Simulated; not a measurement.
Defect: Si vacancy in SiRu (Pm-3m), neutral cell. All values below come from PBE, PAW (plane waves to 420 eV).

54-site cell at the relaxed PBE lattice, a 2×2×2 k-point mesh shifted by half a step, smearing 0.10 eV, spin-restricted, no finite-size correction. Energies are static. The host's phase is taken as given; its stability against other phases was not computed. Forms of the defect that were not tried may lie lower.

Barriers: single points on a 3×3×3 k-point mesh shifted by half a step at the bands' geometries.

The step: a nearby Si atom hops onto the vacant site; the atom moves 2.77 Å along (-0.94, 0.00, 0.00) of the unit cell; the moving atom starts with neighbours 4 Ru at 2.51, 4 Ru at 2.58; 4 Si at 2.93, Si at 3.11 Å and ends with 4 Ru at 2.51, 4 Ru at 2.58; 4 Si at 2.93, Si at 3.11 Å.

Problem. What is the computed migration barrier of this step (PBE, PAW)?

Solution. 1.87 eV, the same both ways (1.83 eV on the band's own 2×2×2 mesh). At the saddle the moving atom has neighbours 4 Ru at 2.23 Å. The saddle point's order was not checked, and it lies on a symmetry element of the cell, where a band can be held.
